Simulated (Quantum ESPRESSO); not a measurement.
# A short convergence ladder for LaAs (Fm-3m, 2 atoms in the cell)

```xyz
2
Lattice="-3.1146 0.0000 3.1146 0.0000 3.1146 3.1146 -3.1146 3.1146 0.0000" Properties=species:S:1:pos:R:3 pbc="T T T"
La     0.0000     0.0000     0.0000
As    -3.1146     3.1146     3.1146
```

Base method: LDA (PZ), GBRV 1.5 ultrasoft (LDA) pseudopotentials (plane waves; Quantum ESPRESSO).

Base settings: ecutwfc = 40 Ry; ecutrho = 200 Ry; occupations = smearing; smearing = gauss; degauss = 0.0073499 Ry; potentials = {La: la_lda_v1.uspp.F.UPF, As: as_lda_v1.uspp.F.UPF}; K_POINTS = automatic 9 9 9 0 0 0; conv_thr = 1e-10 Ry; mixing_beta = 0.7.

**Zone-centre phonons against the mesh**

In this ladder: ph.x.tr2_ph = 1e-14; ph.x.fildyn = dyn.G; dynmat.x.fildyn = dyn.G; dynmat.x.asr = simple.

Frequencies are those of the unrelaxed cell, without the LO-TO term of polar crystals.

Only quantities that move along the ladder and can be compared are tabulated. The 0.0 on the 3 3 3 mesh is the acoustic modes' zero: the optical modes come out imaginary there, an artefact of the coarse mesh.

```tsv
K_POINTS	highest zone-centre frequency (cm⁻¹)
automatic 3 3 3 0 0 0	0.0
automatic 5 5 5 0 0 0	74.8
automatic 7 7 7 0 0 0	97.7
automatic 11 11 11 0 0 0	109.2
automatic 17 17 17 0 0 0	108.5
```

Coarsest K_POINTS that holds the highest zone-centre frequency within 5 cm⁻¹ of the last step, with all finer ones: automatic 11 11 11 0 0 0; the step before is off by 11 cm⁻¹.

On the base run: the starting cell comes from a database of computed structures (which also holds hypothetical and non-ambient phases and stackings), without a prior relaxation at this level. Its lattice was rescaled by up to half a per cent. In the base run, with a pressure of about -5 GPa the cell is away from its equilibrium volume at this level.
